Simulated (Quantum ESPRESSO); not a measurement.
# Quantum ESPRESSO run on a (001) slab of Al2Au (cut from a parent of space group no. 225; 6 atoms in the cell): self-consistent single point

Method of the run: PBE, GBRV 1.5 ultrasoft (PBE) pseudopotentials (plane waves; Quantum ESPRESSO).

Input as run:

```fortran
&control
  calculation = 'scf'
  prefix = 'scf'
  outdir = './tmp'
  pseudo_dir = './'
  tprnfor = .true.
  tstress = .true.
/
&system
  ibrav = 0
  nat = 6
  ntyp = 2
  ecutwfc = 40
  ecutrho = 320
  occupations = 'smearing'
  smearing = 'fd'
  degauss = 0.0073499
/
&electrons
  conv_thr = 1e-10
  mixing_beta = 0.3
  mixing_mode = 'local-TF'
/
ATOMIC_SPECIES
Al    26.9815  al_pbe_v1.uspp.F.UPF
Au   196.9666  au_pbe_v1.uspp.F.UPF
ATOMIC_POSITIONS alat
Al    0.5000000000    0.0000000000    2.6058671399
Al    0.0000000000    0.5000000000    2.6058671399
Al    0.0000000000    0.5000000000    1.8947606796
Al    0.5000000000    0.0000000000    1.8947606796
Au    0.0000000000    0.0000000000    2.9613960892
Au    0.5000000000    0.5000000000    2.2503139097
K_POINTS automatic
10 10 1  0 0 0
CELL_PARAMETERS angstrom
   4.2221660000     0.0000000000     0.0000000000
  -4.2221660000     4.2221660000     0.0000000000
   0.0000000000     0.0000000000    20.5035000000
```

Output (repeated stretches shortened):

```
     Message from routine setup:
     using ibrav=0 with symmetry is DISCOURAGED, use correct ibrav instead
     G-vector sticks info
     --------------------
     sticks:   dense  smooth     PW     G-vecs:    dense   smooth      PW
     Sum        1617     805    241               238549    84105   13629

     bravais-lattice index     =            0
     lattice parameter (alat)  =       7.9787  a.u.
     unit-cell volume          =    2466.5800 (a.u.)^3
     number of atoms/cell      =            6
     number of atomic types    =            2
     number of electrons       =        34.00
     number of Kohn-Sham states=           21
     kinetic-energy cutoff     =      40.0000  Ry
     charge density cutoff     =     320.0000  Ry
     scf convergence threshold =      1.0E-10
     mixing beta               =       0.3000
     number of iterations used =            8  local-TF  mixing
     Exchange-correlation= SLA  PW   PBE  PBE
                           (   1   4   3   4   0   0   0)

     crystal axes: (cart. coord. in units of alat)
               a(1) = (   1.000000   0.000000   0.000000 )
               a(2) = (  -1.000000   1.000000   0.000000 )
               a(3) = (   0.000000   0.000000   4.856157 )

     reciprocal axes: (cart. coord. in units 2 pi/alat)
               b(1) = (  1.000000  1.000000 -0.000000 )
               b(2) = (  0.000000  1.000000  0.000000 )
               b(3) = (  0.000000 -0.000000  0.205924 )

     ./al_pbe_v1.uspp.F.UPF
     Pseudo is Ultrasoft + core correction, Zval =  3.0
     Using radial grid of  893 points,  3 beta functions with:
     Q(r) pseudized with  8 coefficients,  rinner =    0.900   0.900   0.900
                                                       0.900   0.900

     ./au_pbe_v1.uspp.F.UPF
     Pseudo is Ultrasoft + core correction, Zval = 11.0
     Using radial grid of  985 points,  7 beta functions with:
     Q(r) pseudized with  6 coefficients,  rinner =    1.900   1.900   1.900
                                                       1.900   1.900   1.900
                                                       1.900

     atomic species   valence    mass     pseudopotential
     Al                3.00    26.98150     Al( 1.00)
     Au               11.00   196.96660     Au( 1.00)

      8 Sym. Ops. (no inversion) found

   Cartesian axes

     site n.     atom                  positions (alat units)
         1        Al     tau(   1) = (   0.5000000   0.0000000   2.6058671  )
         2        Al     tau(   2) = (   0.0000000   0.5000000   2.6058671  )
         3        Al     tau(   3) = (   0.0000000   0.5000000   1.8947607  )
         4        Al     tau(   4) = (   0.5000000   0.0000000   1.8947607  )
         5        Au     tau(   5) = (   0.0000000   0.0000000   2.9613961  )
         6        Au     tau(   6) = (   0.5000000   0.5000000   2.2503139  )

     number of k points=    21  Fermi-Dirac smearing, width (Ry)=  0.0073
                       cart. coord. in units 2pi/alat
        k(    1) = (   0.0000000   0.0000000   0.0000000), wk =   0.0200000
        k(    2) = (   0.0000000   0.1000000   0.0000000), wk =   0.0800000
        k(    3) = (   0.0000000   0.2000000   0.0000000), wk =   0.0800000
   [... 18 lines left out ...]

     Dense  grid:   238549 G-vectors     FFT dimensions: (  45,  72, 225)

     Smooth grid:    84105 G-vectors     FFT dimensions: (  36,  45, 160)

     Initial potential from superposition of free atoms

     starting charge      33.9899, renormalised to      34.0000

     negative rho (up, down):  2.123E-04 0.000E+00

     Self-consistent Calculation

     iteration #  1     ecut=    40.00 Ry     beta= 0.30
     Davidson diagonalization with overlap
     ethr =  1.00E-02,  avg # of iterations =  2.3

     negative rho (up, down):  8.890E-06 0.000E+00

     total energy              =    -256.79902575 Ry
     estimated scf accuracy    <       0.75823786 Ry

     iteration #  2     ecut=    40.00 Ry     beta= 0.30
     Davidson diagonalization with overlap
     ethr =  2.23E-03,  avg # of iterations =  1.0

     total energy              =    -256.68488621 Ry
     estimated scf accuracy    <       0.36957606 Ry

     iteration #  3     ecut=    40.00 Ry     beta= 0.30
     Davidson diagonalization with overlap
     ethr =  1.09E-03,  avg # of iterations =  2.0

     total energy              =    -256.75489292 Ry
     estimated scf accuracy    <       0.02383447 Ry

   [... 25 blocks of this kind left out ...]

     iteration # 29     ecut=    40.00 Ry     beta= 0.30
     Davidson diagonalization with overlap
     ethr =  1.32E-12,  avg # of iterations =  1.2

     negative rho (up, down):  2.367E-04 0.000E+00

     total energy              =    -256.75422443 Ry
     estimated scf accuracy    <          2.1E-10 Ry

     iteration # 30     ecut=    40.00 Ry     beta= 0.30
     Davidson diagonalization with overlap
     ethr =  6.08E-13,  avg # of iterations =  3.9

     negative rho (up, down):  2.372E-04 0.000E+00

     End of self-consistent calculation

          k = 0.0000 0.0000 0.0000 ( 10459 PWs)   bands (ev):

    -9.9875  -7.5661  -7.2659  -6.5215  -6.5215  -6.2862  -5.7517  -5.4047
    -5.0551  -5.0551  -4.9391  -4.4481  -3.7396  -1.2353  -1.2353  -0.5423
     1.0286   1.5817   1.6402   1.6402   1.7749

          k = 0.0000 0.1000 0.0000 ( 10500 PWs)   bands (ev):

    -9.9036  -7.5384  -7.2438  -6.5253  -6.5140  -6.2463  -5.7838  -5.3998
    -5.0646  -5.0436  -4.9139  -4.4653  -3.7543  -1.8240  -1.1409  -0.4946
     0.5117   1.4747   1.6936   1.8333   2.3390

   [... 19 blocks of this kind left out ...]

     the Fermi energy is    -0.0734 ev

!    total energy              =    -256.75422443 Ry
     estimated scf accuracy    <          9.2E-11 Ry
     smearing contrib. (-TS)   =      -0.00636112 Ry
     internal energy E=F+TS    =    -256.74786331 Ry

     The total energy is F=E-TS. E is the sum of the following terms:
     one-electron contribution =    -760.39208112 Ry
     hartree contribution      =     396.59507426 Ry
     xc contribution           =    -141.20826633 Ry
     ewald contribution        =     248.25740989 Ry

     convergence has been achieved in  30 iterations

     negative rho (up, down):  2.372E-04 0.000E+00

     Forces acting on atoms (cartesian axes, Ry/au):

     atom    1 type  1   force =     0.00000000    0.00000000    0.02207292
     atom    2 type  1   force =     0.00000000    0.00000000    0.02207292
     atom    3 type  1   force =     0.00000000    0.00000000   -0.01143076
     atom    4 type  1   force =     0.00000000    0.00000000   -0.01143076
     atom    5 type  2   force =     0.00000000    0.00000000   -0.03031466
     atom    6 type  2   force =     0.00000000    0.00000000    0.00903032

     Total force =     0.047289     Total SCF correction =     0.000047

     negative rho (up, down):  2.372E-04 0.000E+00
          total   stress  (Ry/bohr**3)                   (kbar)     P=        0.08
  -0.00000273   0.00000000   0.00000000           -0.40        0.00        0.00
   0.00000000  -0.00000273  -0.00000000            0.00       -0.40       -0.00
   0.00000000  -0.00000000   0.00000703            0.00       -0.00        1.03

   JOB DONE.
```

The run converged in 30 iterations.

The starting cell comes from a database of computed structures (which also holds hypothetical and non-ambient phases and stackings), without a prior relaxation at this level. The slab is cut from that crystal, and its faces are unrelaxed. Its lattice was rescaled in the plane by a random factor within 2.5 % of one. The two faces of this cut differ, and no dipole correction was used.

Cost on one core of a shared machine: roughly 6 min.
